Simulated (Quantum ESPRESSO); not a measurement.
Input and output of a self-consistent single point for a (100) slab of Ru (cut from a parent of space group no. 194; 8 atoms in the cell) (Quantum ESPRESSO).

Level of theory: PBE, GBRV 1.5 ultrasoft (PBE) pseudopotentials (plane waves; Quantum ESPRESSO).

The change in words: vacuum of 6 angstrom (first run: 14 Å). Reference geometry:
```
CELL_PARAMETERS angstrom
      2.66721     0.00000     0.00000
      0.00000     4.20408     0.00000
      0.00000     0.00000    21.81680
ATOMIC_POSITIONS crystal
  Ru 0.65909 0.25000 0.32085
  Ru 0.15909 0.75000 0.35668
  Ru 0.15909 0.25000 0.42834
  Ru 0.65909 0.75000 0.46417
  Ru 0.65909 0.25000 0.53583
  Ru 0.15909 0.75000 0.57166
  Ru 0.15909 0.25000 0.64332
  Ru 0.65909 0.75000 0.67915
```

Reference input (self-consistent single point, DFT, PBE, plane waves, GBRV 1.5 ultrasoft (PBE) pseudopotentials): ecutwfc = 40 Ry; ecutrho = 320 Ry; occupations = smearing; smearing = mp; degauss = 0.0099958 Ry; mixing_mode = local-TF; potentials = {Ru: ru_pbe_v1.2.uspp.F.UPF}; K_POINTS = automatic 10 7 1 0 0 0; tefield = true; dipfield = true; edir = 3; emaxpos = 0.97. This run's input differs from it in these lines:

```diff
@@ -31,10 +31,10 @@
 ATOMIC_POSITIONS {angstrom}
-Ru    1.757936083    1.051019500    7.000007547
-Ru    0.424329583    3.153058500    7.781594407
-Ru    0.424329583    1.051019500    9.345008112
-Ru    1.757936083    3.153058500   10.126704056
-Ru    1.757936083    1.051019500   11.690095944
-Ru    0.424329583    3.153058500   12.471704621
-Ru    0.424329583    1.051019500   14.035096509
-Ru    1.757936083    3.153058500   14.816792453
+Ru    1.757936083    1.051019500    2.999997077
+Ru    0.424329583    3.153058500    3.781584971
+Ru    0.424329583    1.051019500    5.344995644
+Ru    1.757936083    3.153058500    6.126694072
+Ru    1.757936083    1.051019500    7.690090928
+Ru    0.424329583    3.153058500    8.471692639
+Ru    0.424329583    1.051019500   10.035089495
+Ru    1.757936083    3.153058500   10.816787923
 K_POINTS {automatic}
@@ -44,3 +44,3 @@
    0.000000000     4.204078000     0.000000000
-   0.000000000     0.000000000    21.816800000
+   0.000000000     0.000000000    13.816785000
```

Output (repeated stretches shortened):

```
     Self-consistent Calculation

     iteration #  1     ecut=    40.00 Ry     beta= 0.40

     negative rho (up, down):  5.791E-01 0.000E+00

     Adding external electric field

     Computed dipole along edir(3) :
        Dipole               -0.0131 Ry au,         -0.0332 Debye
        Dipole field         -0.0002 Ry au,

        Potential amp.        0.0078 Ry
        Total length         24.8044 bohr

     total energy              =   -1554.67260315 Ry
     estimated scf accuracy    <      14.03123060 Ry

     iteration #  2     ecut=    40.00 Ry     beta= 0.40

     negative rho (up, down):  5.558E-01 0.000E+00

   [... lines left out ...]
        Dipole field          0.0001 Ry au,

        Potential amp.       -0.0046 Ry
        Total length         24.8044 bohr

     total energy              =   -1553.74115977 Ry
     estimated scf accuracy    <          2.0E-09 Ry

     iteration # 19     ecut=    40.00 Ry     beta= 0.40

     negative rho (up, down):  6.077E-01 0.000E+00

     Adding external electric field

     Computed dipole along edir(3) :
        Dipole                0.0076 Ry au,          0.0192 Debye
        Dipole field          0.0001 Ry au,

        Potential amp.       -0.0045 Ry
        Total length         24.8044 bohr
     End of self-consistent calculation

   [... 7 lines left out ...]

   [... 7 lines left out ...]

     the Fermi energy is    15.3880 ev

!    total energy              =   -1553.74115977 Ry
     estimated scf accuracy    <          3.3E-10 Ry
     smearing contrib. (-TS)   =      -0.00011204 Ry
     internal energy E=F+TS    =   -1553.74104773 Ry

     electric field correction =       0.00000069 Ry

     convergence has been achieved in  19 iterations

     negative rho (up, down):  6.077E-01 0.000E+00

     Forces acting on atoms (cartesian axes, Ry/au):

     atom    1 type  1   force =    -0.00000001   -0.00000001    0.01227720
     atom    2 type  1   force =    -0.00000002   -0.00000000   -0.01580995
     atom    3 type  1   force =     0.00000002   -0.00000003   -0.01668973
     atom    4 type  1   force =     0.00000001    0.00000003   -0.01606267
     atom    5 type  1   force =     0.00000001   -0.00000003    0.01609306
     atom    6 type  1   force =     0.00000001    0.00000004    0.01659486
     atom    7 type  1   force =    -0.00000001   -0.00000004    0.01594885
     atom    8 type  1   force =    -0.00000002    0.00000004   -0.01235163

     Total force =     0.043342     Total SCF correction =     0.000193

   JOB DONE.
```

The run converged in 19 iterations. Against the reference run the free energy stays essentially unchanged (within 1 meV/atom) and the largest force goes from 0.416 to 0.429 eV/Å.

The starting cell comes from a database of computed structures (which also holds hypothetical and non-ambient phases and stackings), without a prior relaxation at this level. The slab is cut from that crystal, and its faces are unrelaxed. Its lattice was rescaled in the plane by a random factor within 2.5 % of one. Spin polarisation is off.

Cost on one core of a shared machine: roughly 4 min.
